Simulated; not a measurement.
Structure of molten C96 (periodic cell): The frame is taken from the liquid, at a set temperature of 4500 K (mean kinetic temperature of the stretch 4867 K), run with the CHGNet potential and a short-range wall. The volume is set by the preparation, not predicted. It is a model cell: composition and starting density were chosen by hand, and all elements were melted together. Levels lie close to the Fermi energy in this frame, and no moments were tried. The stretch lasted under a few ps.

```yaml
crystal:
  lattice:
    - [9.73399, 0.00000, 0.00000]
    - [0.00000, 9.73399, 0.00000]
    - [0.00000, 0.00000, 9.73399]
  atoms:
    - { symbol: C, position: [0.49470, 0.63467, 0.93216] }
    - { symbol: C, position: [0.71281, 0.10887, 0.82534] }
    - { symbol: C, position: [0.32994, 0.06594, 0.62894] }
    - { symbol: C, position: [0.83875, 0.20187, 0.15091] }
    - { symbol: C, position: [0.41092, 0.38277, 0.49228] }
    - { symbol: C, position: [0.52303, 0.89569, 0.05210] }
    - { symbol: C, position: [0.54113, 0.70440, 0.79637] }
    - { symbol: C, position: [0.07117, 0.01829, 0.66943] }
    - { symbol: C, position: [0.14464, 0.91393, 0.60904] }
    - { symbol: C, position: [0.54753, 0.23365, 0.14144] }
    - { symbol: C, position: [0.71652, 0.50254, 0.49679] }
    - { symbol: C, position: [0.62515, 0.60497, 0.67893] }
    - { symbol: C, position: [0.55903, 0.05684, 0.39088] }
    - { symbol: C, position: [0.98907, 0.75257, 0.41519] }
    - { symbol: C, position: [0.93214, 0.57107, 0.77218] }
    - { symbol: C, position: [0.27046, 0.70870, 0.02572] }
    - { symbol: C, position: [0.19788, 0.52041, 0.51996] }
    - { symbol: C, position: [0.78832, 0.94367, 0.10090] }
    - { symbol: C, position: [0.77902, 0.37439, 0.46870] }
    - { symbol: C, position: [0.85107, 0.73569, 0.42611] }
    - { symbol: C, position: [0.32068, 0.60614, 0.78203] }
    - { symbol: C, position: [0.47331, 0.42017, 0.07344] }
    - { symbol: C, position: [0.07093, 0.17573, 0.85331] }
    - { symbol: C, position: [0.56179, 0.18400, 0.42150] }
    - { symbol: C, position: [0.15773, 0.53964, 0.12403] }
    - { symbol: C, position: [0.52454, 0.60573, 0.34599] }
    - { symbol: C, position: [0.90711, 0.98619, 0.13875] }
    - { symbol: C, position: [0.37482, 0.80311, 0.32168] }
    - { symbol: C, position: [0.29775, 0.92827, 0.60352] }
    - { symbol: C, position: [0.35657, 0.67505, 0.92766] }
    - { symbol: C, position: [0.18821, 0.62146, 0.80280] }
    - { symbol: C, position: [0.05062, 0.34358, 0.28568] }
    - { symbol: C, position: [0.44532, 0.19773, 0.76416] }
    - { symbol: C, position: [0.97870, 0.21883, 0.93236] }
    - { symbol: C, position: [0.88629, 0.68942, 0.02775] }
    - { symbol: C, position: [0.37490, 0.03117, 0.94858] }
    - { symbol: C, position: [0.67300, 0.18652, 0.11387] }
    - { symbol: C, position: [0.15922, 0.23605, 0.34908] }
    - { symbol: C, position: [0.79371, 0.40484, 0.18246] }
    - { symbol: C, position: [0.27898, 0.83262, 0.13115] }
    - { symbol: C, position: [0.85879, 0.56526, 0.93830] }
    - { symbol: C, position: [0.95319, 0.48869, 0.62615] }
    - { symbol: C, position: [0.46261, 0.28252, 0.86258] }
    - { symbol: C, position: [0.15838, 0.89719, 0.08357] }
    - { symbol: C, position: [0.81518, 0.43393, 0.03059] }
    - { symbol: C, position: [0.74493, 0.70469, 0.08983] }
    - { symbol: C, position: [0.43743, 0.21615, 0.49033] }
    - { symbol: C, position: [0.53430, 0.53615, 0.02653] }
    - { symbol: C, position: [0.98440, 0.77710, 0.00107] }
    - { symbol: C, position: [0.68986, 0.83316, 0.05139] }
    - { symbol: C, position: [0.70137, 0.50645, 0.23160] }
    - { symbol: C, position: [0.66487, 0.55805, 0.35661] }
    - { symbol: C, position: [0.05309, 0.87852, 0.51257] }
    - { symbol: C, position: [0.52777, 0.90602, 0.40780] }
    - { symbol: C, position: [0.92490, 0.08486, 0.38613] }
    - { symbol: C, position: [0.00513, 0.90932, 0.06861] }
    - { symbol: C, position: [0.77681, 0.60346, 0.80598] }
    - { symbol: C, position: [0.13800, 0.71456, 0.94579] }
    - { symbol: C, position: [0.39256, 0.17954, 0.09530] }
    - { symbol: C, position: [0.44370, 0.28266, 0.00529] }
    - { symbol: C, position: [0.14058, 0.13667, 0.48100] }
    - { symbol: C, position: [0.43956, 0.14543, 0.62039] }
    - { symbol: C, position: [0.89144, 0.31575, 0.23921] }
    - { symbol: C, position: [0.09327, 0.45272, 0.21364] }
    - { symbol: C, position: [0.90344, 0.11730, 0.23449] }
    - { symbol: C, position: [0.05200, 0.62291, 0.36172] }
    - { symbol: C, position: [0.03782, 0.02900, 0.44353] }
    - { symbol: C, position: [0.85090, 0.11304, 0.52164] }
    - { symbol: C, position: [0.34451, 0.50393, 0.56122] }
    - { symbol: C, position: [0.40839, 0.84335, 0.17884] }
    - { symbol: C, position: [0.29900, 0.23472, 0.33086] }
    - { symbol: C, position: [0.08029, 0.61186, 0.86005] }
    - { symbol: C, position: [0.73569, 0.98971, 0.76734] }
    - { symbol: C, position: [0.17968, 0.62288, 0.42281] }
    - { symbol: C, position: [0.08733, 0.56057, 0.60662] }
    - { symbol: C, position: [0.77840, 0.63855, 0.37227] }
    - { symbol: C, position: [0.90006, 0.29853, 0.99548] }
    - { symbol: C, position: [0.28523, 0.69246, 0.36849] }
    - { symbol: C, position: [0.63132, 0.60821, 0.12829] }
    - { symbol: C, position: [0.66975, 0.77968, 0.84282] }
    - { symbol: C, position: [0.08158, 0.16875, 0.62111] }
    - { symbol: C, position: [0.87369, 0.40628, 0.54918] }
    - { symbol: C, position: [0.93110, 0.17551, 0.64315] }
    - { symbol: C, position: [0.40531, 0.36254, 0.34406] }
    - { symbol: C, position: [0.73096, 0.84731, 0.75301] }
    - { symbol: C, position: [0.40859, 0.41524, 0.20498] }
    - { symbol: C, position: [0.33610, 0.07213, 0.81933] }
    - { symbol: C, position: [0.37347, 0.60147, 0.64633] }
    - { symbol: C, position: [0.72663, 0.22481, 0.47331] }
    - { symbol: C, position: [0.49686, 0.77569, 0.39763] }
    - { symbol: C, position: [0.26990, 0.22119, 0.16688] }
    - { symbol: C, position: [0.98789, 0.55403, 0.24832] }
    - { symbol: C, position: [0.42969, 0.97240, 0.04913] }
    - { symbol: C, position: [0.61669, 0.51917, 0.58727] }
    - { symbol: C, position: [0.43582, 0.56106, 0.25455] }
    - { symbol: C, position: [0.10392, 0.02804, 0.80573] }
```

These are PBE-D3(BJ), scalar-relativistic without spin-orbit coupling (plane waves to 420 eV, PAW) values and carry that method's errors. Sampling: one k-point at (1/4, 1/4, 1/4); Fermi-Dirac width 0.1 eV; no spin polarisation. One k-point is coarse where levels lie close to the Fermi energy, as here: forces can move by some tenths of an eV/Å on a denser mesh.

**Question.** What static pressure (without the ions' kinetic part) does the frame have on this sampling and cutoff?

**Answer.** 5.33 GPa

**Question.** What forces act on the atoms?

**Answer.** 
| atom | Fx | Fy | Fz |
|---|---|---|---|
| C1 | -1.35 | 0.92 | -3.97 |
| C2 | 0.77 | -1.27 | -0.97 |
| C3 | -0.79 | -6.48 | 2.27 |
| C4 | -4.31 | 3.94 | -0.54 |
| C5 | 0.63 | 0.22 | -2.48 |
| C6 | 12.38 | -12.13 | 5.64 |
| C7 | 4.74 | -2.31 | 1.09 |
| C8 | 1.18 | 2.85 | 4.53 |
| C9 | 4.95 | -2.77 | -0.36 |
| C10 | 1.41 | -3.53 | -1.53 |
| C11 | -0.91 | -1.96 | -5.14 |
| C12 | -1.65 | 4.32 | 9.19 |
| C13 | -1.04 | -11.99 | -0.35 |
| C14 | 0.49 | 2.03 | 2.73 |
| C15 | -2.25 | 0.12 | 2.60 |
| C16 | -5.57 | 2.08 | 0.35 |
| C17 | -0.12 | 0.76 | 2.02 |
| C18 | -7.05 | -2.48 | -1.95 |
| C19 | -3.86 | -7.01 | -0.90 |
| C20 | -0.22 | 0.02 | -1.13 |
| C21 | 0.31 | 3.04 | 0.24 |
| C22 | -3.53 | -4.36 | 0.11 |
| C23 | 1.38 | -5.36 | -1.31 |
| C24 | 5.52 | 1.51 | 1.30 |
| C25 | -0.60 | -2.40 | 1.93 |
| C26 | 0.92 | 4.76 | 2.53 |
| C27 | 2.51 | 0.20 | 1.13 |
| C28 | -0.93 | -0.89 | -0.69 |
| C29 | -3.58 | 0.39 | -0.24 |
| C30 | 4.94 | -2.13 | -2.96 |
| C31 | 6.04 | -3.23 | -8.79 |
| C32 | -1.09 | -5.49 | 0.64 |
| C33 | -1.06 | -1.42 | -2.82 |
| C34 | 1.22 | 0.91 | -0.75 |
| C35 | -4.12 | -4.09 | 0.25 |
| C36 | -4.52 | 3.80 | -6.71 |
| C37 | 1.93 | -0.04 | 1.27 |
| C38 | -4.02 | 0.21 | 3.74 |
| C39 | -1.67 | 7.34 | -0.87 |
| C40 | -7.47 | -2.65 | -6.08 |
| C41 | -3.03 | -2.70 | 0.61 |
| C42 | 4.58 | 3.58 | 3.21 |
| C43 | 0.92 | 0.90 | 1.49 |
| C44 | -0.29 | 1.50 | 2.34 |
| C45 | 4.56 | -3.98 | -1.87 |
| C46 | -2.79 | 0.77 | 0.01 |
| C47 | -0.02 | 4.01 | 2.08 |
| C48 | 4.38 | 3.05 | 1.70 |
| C49 | 4.48 | 3.58 | 0.58 |
| C50 | -0.32 | 6.11 | 0.40 |
| C51 | 0.58 | -3.08 | -5.24 |
| C52 | -1.81 | 0.63 | 2.41 |
| C53 | -2.69 | -0.51 | -6.68 |
| C54 | 3.24 | 7.63 | -0.04 |
| C55 | -3.55 | 1.28 | -2.26 |
| C56 | 5.45 | -2.38 | -0.21 |
| C57 | 3.71 | 0.28 | 0.17 |
| C58 | -6.02 | 1.53 | 3.35 |
| C59 | -0.67 | 1.97 | 1.96 |
| C60 | 1.74 | 3.94 | -3.79 |
| C61 | -3.04 | 1.53 | -2.33 |
| C62 | -0.27 | 4.11 | 2.50 |
| C63 | 1.52 | 1.12 | 0.19 |
| C64 | 1.07 | 1.40 | -2.91 |
| C65 | 2.20 | -8.64 | 3.21 |
| C66 | -3.86 | 4.62 | -2.26 |
| C67 | 4.03 | -4.44 | -0.04 |
| C68 | -2.53 | 5.05 | -1.83 |
| C69 | -0.50 | -3.85 | -2.64 |
| C70 | 1.29 | 0.68 | 2.12 |
| C71 | 2.79 | 2.35 | -2.84 |
| C72 | -10.50 | -1.02 | 1.86 |
| C73 | 0.15 | -0.31 | 0.07 |
| C74 | 3.30 | -1.24 | -2.41 |
| C75 | -1.22 | -4.55 | -0.13 |
| C76 | 0.92 | 3.40 | 2.44 |
| C77 | -4.80 | 3.95 | 3.34 |
| C78 | 1.58 | 2.78 | -2.46 |
| C79 | 4.00 | -4.03 | -1.48 |
| C80 | -3.35 | -4.62 | 0.90 |
| C81 | -0.65 | -2.05 | -1.60 |
| C82 | 5.79 | 1.84 | 4.30 |
| C83 | -0.92 | -0.78 | -3.07 |
| C84 | -3.91 | -2.02 | -1.31 |
| C85 | 2.96 | 7.80 | -2.32 |
| C86 | 2.24 | 7.01 | 3.63 |
| C87 | 0.83 | -0.68 | 2.61 |
| C88 | 1.67 | 0.19 | 4.67 |
| C89 | -0.66 | 0.67 | -0.52 |
| C90 | 1.46 | -2.62 | -0.40 |
| C91 | 2.84 | -1.87 | 1.34 |
| C92 | 2.20 | 2.75 | 1.93 |
| C93 | -4.39 | 6.10 | -0.66 |
| C94 | -1.54 | -1.48 | -0.76 |
| C95 | -2.58 | -1.54 | 0.81 |
| C96 | -0.15 | 4.86 | 2.77 |
(forces in eV/Å)
